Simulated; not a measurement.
Band structure of MoS2 (P1, 6 atoms in the cell).

```yaml
crystal:
  lattice:
    - [1.58000, -2.73664, 0.00000]
    - [1.58000, 2.73664, 0.00000]
    - [0.00000, 0.00000, 12.30000]
  atoms:
    - { symbol: Mo, position: [0.34278, 0.69003, 0.25370] }
    - { symbol: Mo, position: [0.68232, 0.34802, 0.75017] }
    - { symbol: S, position: [0.32003, 0.66854, 0.87488] }
    - { symbol: S, position: [0.66878, 0.31721, 0.37656] }
    - { symbol: S, position: [0.66217, 0.33168, 0.12156] }
    - { symbol: S, position: [0.32392, 0.64451, 0.62313] }
```

Level of theory: PBE (plane waves, PAW).

Settings: basis.ecutwfc = 420 eV; kpoints.mp_grid.grid = 5 5 1; hamiltonian.xc = pbe; hamiltonian.pseudopotentials = {kind: paw} (the program's default PAW files); scf.occupations.method = fermi_dirac; scf.occupations.width = 0.01 eV; kpoints.band_path.npoints = 8.

The starting cell has typed, rounded lattice constants, without a prior relaxation at this level. Its atoms were displaced at random from the sites of space group no. 194.

**Question.** Predict the gap along the standard path and the places of the band edges.

**Answer.** The gap along the path is 0.88 eV, from Γ to a point between K and Γ; the smallest direct gap on it is 1.62 eV.

Levels in eV from the top of the valence band on the path, bands 23 to 30:
| point | 23 | 24 | 25 | 26 | 27 | 28 | 29 | 30 |
|---|---|---|---|---|---|---|---|---|
| Γ | -1.73 | -1.38 | -1.01 | 0.00 | 1.62 | 1.64 | 2.01 | 2.18 |
| M | -1.86 | -1.70 | -1.46 | -1.07 | 1.51 | 1.63 | 1.99 | 2.24 |
| K | -2.75 | -2.73 | -0.80 | -0.64 | 0.99 | 1.05 | 1.82 | 2.76 |
| A | -1.87 | -1.72 | -0.36 | -0.19 | 1.62 | 1.64 | 2.03 | 2.19 |
| L | -1.81 | -1.74 | -1.42 | -1.08 | 1.51 | 1.62 | 2.12 | 2.13 |
| H | -2.93 | -2.91 | -0.74 | -0.71 | 0.99 | 1.05 | 2.25 | 2.31 |

Keys are those of the program.
